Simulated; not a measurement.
Model: C(100) 2x1 dimer surface, 2 rows of 3 dimers, 6 layers, bottom layer H-capped and fixed; cell 10.1 x 7.5 Å; about 4 Å thick over the host's atoms, 24 atoms held. These are PBE-D3(BJ) (plane waves to 420 eV, PAW) values and carry that method's errors. k mesh 1 x 2 x 1. The slab states were run without spin polarisation. No Hubbard U. A thicker slab, a larger cell or a denser mesh can move such energies by a tenth of an eV or more. Each barrier is the saddle point's height over the relaxed start (climbing-image NEB, finished by a saddle search where needed); no vibrational corrections are included. A partial Hessian shows a single imaginary mode at the top, within the atoms moved. The ends were relaxed from one prepared geometry each.

The reaction: the adsorbed fragment of DMZ loses a further alkyl to the nearest free site, starting from the product of an earlier step (DMZ dissociates at its Zn-C bond, Zn on C and C on C (intradimer)).

Start:

```
atom     x (Å)  y (Å)   z (Å)
------  ------  -----  ------
C(1)     2.586  0.629   6.273
C(2)     0.713  1.887   5.580
C(3)     3.066  1.886   5.573
C(4)     1.889  1.887   4.562
C(14)    1.202  3.144   6.267
C(15)    2.595  3.144   6.278
C(16)    0.713  4.401   5.580
C(17)    3.066  4.402   5.573
C(18)    1.889  4.401   4.562
C(20)    1.888  3.144   3.761
C(29)    2.586  5.658   6.273
C(56)    6.060  3.144   6.425
Zn(a0)   5.123  3.140   8.150
C(a1)   -1.704  3.144   7.822
H(a2)   -2.010  2.251   8.382
H(a3)   -0.605  3.142   7.771
H(a4)   -2.007  4.039   8.381
C(a5)    4.167  3.130   9.818
H(a6)    4.856  3.134  10.674
H(a7)    3.519  4.014   9.886
H(a8)    3.534  2.235   9.883
```

End:

```
atom     x (Å)  y (Å)  z (Å)
------  ------  -----  -----
C(1)     2.576  0.631  6.268
C(2)     0.683  1.897  5.563
C(3)     3.053  1.900  5.592
C(4)     1.896  1.905  4.583
C(14)    1.051  3.144  6.281
C(15)    2.622  3.144  6.432
C(16)    0.683  4.391  5.563
C(17)    3.053  4.388  5.592
C(18)    1.896  4.383  4.583
C(20)    1.887  3.144  3.766
C(29)    2.576  5.657  6.268
C(56)    6.113  3.144  6.383
Zn(a0)   5.746  3.158  8.345
C(a1)   -1.609  3.144  7.769
H(a2)   -1.857  2.241  8.348
H(a3)   -0.493  3.144  7.633
H(a4)   -1.857  4.047  8.348
C(a5)    2.779  3.144  7.951
H(a6)    3.824  3.145  8.364
H(a7)    2.305  4.039  8.370
H(a8)    2.308  2.247  8.369
```

Give the geometry at the top of the path.


```
atom    x (Å)  y (Å)  z (Å)
------  -----  -----  -----
C(1)     2.59   0.63   6.28
C(2)     0.71   1.91   5.58
C(3)     3.05   1.89   5.59
C(4)     1.88   1.90   4.58
C(14)    1.09   3.14   6.37
C(15)    2.59   3.14   6.35
C(16)    0.71   4.38   5.58
C(17)    3.05   4.40   5.59
C(18)    1.88   4.39   4.58
C(20)    1.88   3.14   3.77
C(29)    2.59   5.66   6.28
C(56)    6.08   3.14   6.37
Zn(a0)   4.84   3.14   7.83
C(a1)   -1.77   3.14   7.85
H(a2)   -2.10   2.25   8.39
H(a3)   -0.66   3.14   7.80
H(a4)   -2.10   4.04   8.39
C(a5)    2.90   3.14   8.31
H(a6)    3.64   3.14   9.24
H(a7)    2.33   4.06   8.48
H(a8)    2.33   2.23   8.48
```
It lies 1.58 eV over the start.

Here DMZ is dimethylzinc.
